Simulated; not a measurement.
# Ge₂Sb₂Te₅, Petrov stacking (space group P-3m1, No. 164)

```cif
data_Ge2Sb2Te5
_chemical_formula_sum 'Te5 Sb2 Ge2'
_space_group_name_H-M_alt 'P 1'
_space_group_IT_number 1
_cell_length_a 4.23419
_cell_length_b 4.23419
_cell_length_c 17.43641
_cell_angle_alpha 90.000
_cell_angle_beta 90.000
_cell_angle_gamma 120.000
loop_
_space_group_symop_operation_xyz
  'x, y, z'
loop_
_atom_site_label
_atom_site_type_symbol
_atom_site_fract_x
_atom_site_fract_y
_atom_site_fract_z
_atom_site_occupancy
Te1 Te 0.00000 0.00000 0.00000 1
Sb1 Sb 0.66667 0.33333 0.11341 1
Sb2 Sb 0.33333 0.66667 0.88659 1
Te2 Te 0.33333 0.66667 0.21241 1
Te3 Te 0.66667 0.33333 0.78759 1
Ge1 Ge 0.00000 0.00000 0.34084 1
Ge2 Ge 0.00000 0.00000 0.65916 1
Te4 Te 0.66667 0.33333 0.42287 1
Te5 Te 0.33333 0.66667 0.57713 1
```

Level of theory: PBE-D3(BJ), no spin-orbit coupling, earlier PAW set. k-mesh 13×13×3 (Γ-centred); smearing 0.05 eV (Fermi–Dirac).

| Property | Value |
|---|---|
| Volume per atom | 30.08 Å³ |
| Density | 6.30 g/cm³ |
| Band gap | zero |
| Total energy | -6273.780 eV/atom (σ→0; compares only within this code and set-up) |

With Sb and Te present, leaving out spin-orbit coupling can change the band edges. In this stacking the Ge layers lie next to the Te–Te van der Waals gap; the Kooi stacking, with Ge and Sb swapped, is a different structure of the same compound, and its energy and band gap differ. No phonon test of stability was made. All final runs are without spin polarisation. The program warned that a D3 coordination switch lies within reach, so dispersion energies are less smooth here. A zero or small gap of Ge2Sb2Te5 can be the functional's error rather than a property of the material.
